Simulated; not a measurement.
Bond-angle distributions (per cent of the angles at each element, bins of 10°) of a relaxed model of amorphous W24C12N12 at 14.07 g/cm³. These are PBE, scalar-relativistic without spin-orbit coupling (plane waves to 420 eV, PAW) values and carry that method's errors.

Preparation: random packing, a CHGNet melt and quench, and a DFT relaxation. N atoms were pushed apart under 1.9 Å during the dynamics, to hinder bonds among them. The hot cell was widened where its pressure passed 15 GPa and brought back towards the set density. It is the lowest in DFT energy of 2 quenches. It is a model cell: composition and starting density were chosen by hand, and all elements were melted together. No dispersion term was used. Its density started from a set value of 16.59 and ended at 14.07 g/cm³. The quench (nominally 450 K/ps over its main leg) was far faster than any real one, so the model tends to hold more defects than a real film. Values belong to this one cell and scatter from quench to quench. The volume was free in the relaxation, at fixed shape. Stress components on the final sampling reach 2.1 GPa. On a 2×2×2 Γ-centred mesh force components of up to 0.36 eV/Å stay, since the relaxation ran on one k-point at (1/4, 1/4, 1/4).

Cut-offs for bonds: W-W 3.04 Å, W-C 2.35 Å, W-N 2.64 Å, C-C 1.78 Å, C-N 1.76 Å, N-N 1.70 Å. Two atoms of W or C that share two N atoms don't count as bonded, nor two that share one unless they lie closer than W-W 2.95 Å, W-C 2.29 Å, C-C 1.63 Å.

| angle (°) | at W | at C | at N |
|---|---|---|---|
| 50-60 | 7 | 0 | 0 |
| 60-70 | 6 | 2 | 0 |
| 70-80 | 5 | 8 | 9 |
| 80-90 | 12 | 33 | 26 |
| 90-100 | 15 | 22 | 17 |
| 100-110 | 8 | 5 | 14 |
| 110-120 | 7 | 3 | 6 |
| 120-130 | 8 | 5 | 3 |
| 130-140 | 9 | 3 | 9 |
| 140-150 | 5 | 4 | 10 |
| 150-160 | 4 | 6 | 3 |
| 160-170 | 2 | 4 | 2 |
| 170-180 | 1 | 4 | 1 |

The rest of the angles at W lie under 50°, outside the table. The distributions go with these counts of neighbours within the cut-offs, W-W, W-C and C-C contacts included: W mean 8.0, most often 8; C mean 4.8, most often 5; N mean 4.3, most often 5.
